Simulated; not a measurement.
Start of a relaxation of (ZnS)2/(ZnSe)7 zinc blende (111) superlattice on ZnS:

```xyz
18
Lattice="3.8492 0.0000 0.0000 -1.9246 3.3335 0.0000 0.0000 0.0000 30.2756" Properties=species:S:1:pos:R:3 pbc="T T T"
Zn     0.0000     0.0000     0.0000
S      0.0000     0.0000     2.3571
Zn     0.0000     2.2224     3.1428
S      0.0000     2.2224     5.5000
Zn     1.9246     1.1112     6.2857
Se     1.9246     1.1112     8.8560
Zn     0.0000     0.0000     9.7128
Se     0.0000     0.0000    12.2831
Zn     0.0000     2.2224    13.1399
Se     0.0000     2.2224    15.7103
Zn     1.9246     1.1112    16.5671
Se     1.9246     1.1112    19.1374
Zn     0.0000     0.0000    19.9942
Se     0.0000     0.0000    22.5646
Zn     0.0000     2.2224    23.4213
Se     0.0000     2.2224    25.9917
Zn     1.9246     1.1112    26.8485
Se     1.9246     1.1112    29.4188
```

These are PBE (plane waves to 420 eV, PAW) values and carry that method's errors. Spin–orbit coupling is left out. Its k-point mesh 9×9×1, Fermi–Dirac width 0.01 eV.

Held fixed: cell quantities a, b, angles; free forces relaxed under 0.02 eV/Å.

Question: What does it relax into, and how much energy is released?

Answer: The energy falls by 0.225 eV, and the end has space group P3m1, which the start had and the run cannot lower.

```xyz
18
Lattice="3.8492 0.0000 0.0000 -1.9246 3.3335 0.0000 0.0000 0.0000 30.2068" Properties=species:S:1:pos:R:3 pbc="T T T"
Zn     0.0000     0.0000     0.0365
S      0.0000     0.0000     2.3793
Zn     0.0000     2.2223     3.1687
S      0.0000     2.2223     5.5241
Zn     1.9246     1.1112     6.3097
Se     1.9246     1.1112     8.7824
Zn     0.0000     0.0000     9.7379
Se     0.0000     0.0000    12.1991
Zn     0.0000     2.2223    13.1544
Se     0.0000     2.2223    15.6164
Zn     1.9246     1.1112    16.5719
Se     1.9246     1.1112    19.0339
Zn     0.0000     0.0000    19.9893
Se     0.0000     0.0000    22.4513
Zn     0.0000     2.2223    23.4067
Se     0.0000     2.2223    25.8684
Zn     1.9246     1.1112    26.8239
Se     1.9246     1.1112    29.2843
```
